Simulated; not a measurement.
# A computed series for Si3N4: response to strain

Consider Si₃N₄ (space group P6_3/m, No. 176).

```
Si3N4
1.0
    7.66352     0.00000     0.00000
   -3.83176     6.63680     0.00000
    0.00000     0.00000     2.92654
Si N
6 8
Direct
  0.23108   0.82498   0.75000
  0.76892   0.17502   0.25000
  0.40610   0.23108   0.25000
  0.59390   0.76892   0.75000
  0.17502   0.40610   0.75000
  0.82498   0.59390   0.25000
  0.33333   0.66667   0.75000
  0.66667   0.33333   0.25000
  0.96915   0.67000   0.75000
  0.03085   0.33000   0.25000
  0.29915   0.96915   0.25000
  0.70085   0.03085   0.75000
  0.33000   0.29915   0.75000
  0.67000   0.70085   0.25000
```

Cartesian axes are those of the cell as printed.

Strains are applied to the cell and any free atomic positions relax; under biaxial strain the out-of-plane vector relaxes too; under stress the whole cell relaxes.

Calculations: PBE, no spin-orbit coupling.

Candidates:
(a) uniaxial strain ε_yy = +2.43 %
(b) uniaxial stress, 8 GPa tension along z
(c) biaxial strain +1.59 %, plane normal [001], relaxed out of plane
(d) biaxial strain +0.77 %, plane normal [001], relaxed out of plane

Base values:

The band gap is 4.25 eV.

Q: Order them by band gap, highest first.

A: (d) biaxial strain +0.77 %, plane normal [001], relaxed out of plane (4.38 eV), (a) uniaxial strain ε_yy = +2.43 % (4.35 eV), (c) biaxial strain +1.59 %, plane normal [001], relaxed out of plane (4.29 eV), (b) uniaxial stress, 8 GPa tension along z (3.88 eV)

Stability under load was not tested beyond the relaxation.
